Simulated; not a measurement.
## AgBr under a change: biaxial strain −3.01 %, plane normal [001], relaxed out of plane

The parent structure is AgBr in the rock salt structure (space group Fm-3m, No. 225; a = 5.8409 Å). Axes: x, y, z lie along the cube axes.

One thing is altered: biaxial strain −3.01 %, plane normal [001], relaxed out of plane (Cartesian); in-plane vectors clamped, the third vector and the atoms free.

All numbers come from Kohn–Sham DFT with the PBE functional, run with PAW and 420 eV plane waves, without spin-orbit coupling. Settings: 10×10×10 k-points, 0.05 eV Fermi–Dirac smearing.

- Volume per atom = 24.41 Å³ (base 24.91 Å³)
- Space group = I4/mmm (No. 139) (base Fm-3m (No. 225))
- Shortest interatomic distance = 5.353 bohr (base 5.519 bohr)
- Energy relative to the base (free energy F) = +8.1 meV/atom
- Pressure (mean of the normal stresses, compression positive) = 12.7 kbar (base 0.0 kbar)
- Band gap = 0.48 eV (base 0.69 eV)
- Gap character = indirect, N → Γ
- Smallest direct gap = 2.41 eV (base 2.44 eV)
- Electron mass = 0.22 mₑ out of plane, 0.19 mₑ in plane (at Γ) (base 0.19 mₑ (at Γ))
- Valley order (the lowest conduction-band minima on the path, energy above the VBM, named in the base's zone) = Γ 0.48 eV; X along [100] 1.43 eV; X along [001] 1.52 eV (base Γ 0.69 eV; X along ⟨100⟩ 1.71 eV)
- Out-of-plane strain = +4.17 %
- Ratio −ε⊥/ε∥ = 1.39
- Mean in-plane stress (compression positive) = +1.9 GPa

Cost of the whole job for the changed cell (relaxation, final SCF and bands): very roughly 17 core-seconds.

Effective masses come from finite differences of ±0.01 Å⁻¹. Whether these cells are dynamically stable was not tested. Labels are those of the standard path for the cell's own space group.
